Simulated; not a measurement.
Starting structure for a constructed model of the (111) surface of fcc Al, a layer of Hf in place of the second plane (bottom of the slab: a bare face, its two planes held).

```xyz
6
Lattice="2.8581 0.0000 0.0000 -1.4290 2.4752 0.0000 0.0000 0.0000 28.5000" Properties=species:S:1:pos:R:3 pbc="T T T"
Al     0.0000     1.6501     8.0919
Al     1.4290     0.8251    10.4256
Al     0.0000     0.0000    12.7592
Al     0.0000     1.6501    15.0928
Hf     1.4290     0.8251    17.7504
Al     0.0000     0.0000    20.4081
```

Method: PBE (plane waves to 420 eV, PAW).

Slab: 6 atoms, 12.3 Å thick at the start with caps and adatoms (thin: gaps and levels are the slab's own); k 15x15x1, smearing 0.1 eV, dipole-corrected; 2 atoms held, the rest relaxed; symmetry of the start imposed; no spin, no spin-orbit, no U. Held atoms (counted from 1): 1, 2.

Task: Which atoms move most when this structure relaxes, how far, and what energy is gained?

Result: the energy falls by 0.077 eV. It is one candidate, not shown to be the stable structure of the face. Moves over a fifth of the largest (Å, atoms counted from 1):

```tsv
atom	Δx	Δy	Δz
Al6	0.00	0.00	-0.28
Hf5	0.00	0.00	-0.16
```

Path of the relaxation:

| step | E − E_final (eV) | largest force component (eV/Å) |
|---|---|---|
| 1 | 0.077 | 0.559 |
| 2 | 0.025 | 0.505 |
| 3 | 0.000 | 0.048 |
| 4 | 0.000 | 0.010 |
